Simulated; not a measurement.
```
Bi2TeO2
1.0
   -2.05337     2.05337     6.53747
    2.05337    -2.05337     6.53747
    2.05337     2.05337    -6.53747
Bi O Te
2 2 1
Direct
  0.34219   0.34219   0.00000
  0.65781   0.65781   0.00000
  0.75000   0.25000   0.50000
  0.25000   0.75000   0.50000
  0.00000   0.00000   0.00000
```

No spin polarisation.

Method: Kohn–Sham DFT with the PBEsol functional, run with PAW and 420 eV plane waves, spin-orbit coupling left out. k-mesh 17×17×17 (Γ-centred); smearing 0.05 eV (Fermi–Dirac).

Question: Estimate the pressure (mean of the normal stresses, compression positive).

Answer: -6.7 GPa.

Question: What band gap does the calculation give?

Answer: Zero.

With Bi and Te present, leaving out spin-orbit coupling can change the band edges. The cells carry an imposed strain or load. No phonon test of stability was made. All final runs are without spin polarisation. The cell was made from Bi2TeO2 (space group I4/mmm, No. 139; the known layered oxytelluride, also written Bi2O2Te) by this change: isotropic strain +3.53 %. A zero or small gap of Bi2TeO2 can be the functional's error rather than a property of the material.
